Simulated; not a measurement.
The parent structure is Be2C (space group Fm-3m, No. 225; a = 4.311 Å). Axes: x, y, z lie along the cube axes.

Method: PBEsol, without spin-orbit coupling.

A first run, uniaxial strain ε_yy = −2.43 %, gives secant values C11 ≈ 610 GPa and C12 ≈ 24 GPa from its stress. A second run applies biaxial strain −2.79 %, plane normal [001], relaxed out of plane.

Task: What does linear elasticity predict for −ε⊥/ε∥ in the second run, and what does the run give?

Result: Linear elasticity: 2 C12/C11 = 0.08. The run gives 0.08; any difference comes from nonlinear terms at these strains and numerical noise.

Whether these cells are dynamically stable was not tested.
